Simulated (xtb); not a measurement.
xtb 6.7.1, GFN2-xTB: Ni(acac)(fmdH)(dme) (CC1=CC(C)=[O]->[Ni]23([NH]C=[NH]->2)([O]1)<-[O](C)CC[O]->3C), charge 0, multiplicity 3, 37 atoms. The geometry is a generated start, not checked to be a minimum at this level.

| Property | Result |
|---|---|
| method | GFN2-xTB |
| --acc | 1 (default) |
| --etemp (K) | 300 (default) |
| detailed input (--input) | none: ANC optimiser, Lindh (1995) Hessian, microcycle=20, maxdispl=1.0, hlow=0.01 (default) |
| basis functions | 94 |
| valence electrons | 104 |

Charge 0 and multiplicity 3 are set for this test and not shown to be the ground state. GFN-xTB has no spin term: --uhf 2 sets the occupations alone.

The structure is relaxed from this start with --opt LEVEL for the levels crude, sloppy, loose, lax, normal, tight, vtight, extreme, once each. Up to the end of the extreme run atoms move by at most 0.90 Å along an axis.

**Question.** Choose the cheapest level whose final energy lies within 5 meV of that of extreme.

**Answer.** normal: 56 cycles against 81, ending 0.22 meV above.

```tsv
level	cycles	energy above the extreme run (meV)	gradient norm (eV/Å)
crude	1	35	0.13
sloppy	1	35	0.13
loose	1	35	0.13
lax	4	33	0.11
normal	56	0.22	0.036
tight	60	0.079	0.021
vtight	66	0.019	0.0091
extreme	81	—	0.0011
```
